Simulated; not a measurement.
A geometry from early in the relaxation of the (111)A surface of 3C silicon carbide, from a spin-polarised start, Si-terminated, 2x2 cell from a buckled start (bottom of the slab: 4 H on 4 bottom sites).

```
CELL_PARAMETERS angstrom
      6.19426     0.00000     0.00000
     -3.09713     5.36438     0.00000
      0.00000     0.00000    26.00000
ATOMIC_POSITIONS crystal
  C  0.00000 0.00000 0.35887
  C  0.50000 0.00000 0.35887
  C  0.00000 0.50000 0.35887
  C  0.50000 0.50000 0.35887
  Si 0.33333 0.16667 0.38319
  Si 0.83333 0.16667 0.38319
  Si 0.33333 0.66667 0.38319
  Si 0.83333 0.66667 0.38319
  C  0.33331 0.16672 0.45607
  C  0.83351 0.16675 0.45607
  C  0.33335 0.66663 0.45608
  C  0.83341 0.66682 0.45609
  Si 0.16676 0.33337 0.48045
  Si 0.66670 0.33335 0.48030
  Si 0.16680 0.83342 0.48036
  Si 0.66668 0.83345 0.48039
  C  0.16718 0.33356 0.55347
  C  0.66668 0.33382 0.55326
  C  0.16668 0.83351 0.55333
  C  0.66673 0.83337 0.55335
  Si 0.99981 0.99979 0.57770
  Si 0.50029 0.00053 0.57730
  Si 0.99975 0.50017 0.57752
  Si 0.50080 0.50056 0.57794
  C  0.00053 0.00140 0.65048
  C  0.49960 0.99990 0.65062
  C  0.00044 0.49933 0.65051
  C  0.49785 0.49843 0.65087
  Si 0.33203 0.16695 0.67446
  Si 0.83431 0.16684 0.67427
  Si 0.33255 0.66998 0.66953
  Si 0.83727 0.66939 0.67986
  H  0.99999 0.99995 0.31612
  H  0.49999 0.99998 0.31612
  H  0.99998 0.50003 0.31612
  H  0.50004 0.50001 0.31612
```

Slab: 36 atoms, 9.6 Å thick at the start with caps and adatoms (thin: gaps and levels are the slab's own); k 5x5x1, smearing 0.025 eV, dipole-corrected; one frame; symmetry of the start imposed; spin-polarised from one start with parallel moments (other orders not tried), no spin-orbit, no U.

Task: Which of the free atoms feel forces over three tenths of the largest in PBE, and what are they? Held atoms (counted from 1): 1, 2, 3, 4, 5, 6, 7, 8.

Result: 

| atom | Fx (eV/Å) | Fy | Fz |
|---|---|---|---|
| Si32 | -0.29 | -0.22 | -1.54 |
| Si31 | 0.36 | -0.52 | 1.10 |
| C28 | 0.68 | 0.40 | 0.35 |
| C27 | -0.75 | 0.11 | 0.22 |
| C26 | -0.01 | 0.68 | -0.33 |
| C25 | 0.03 | -0.46 | 0.56 |
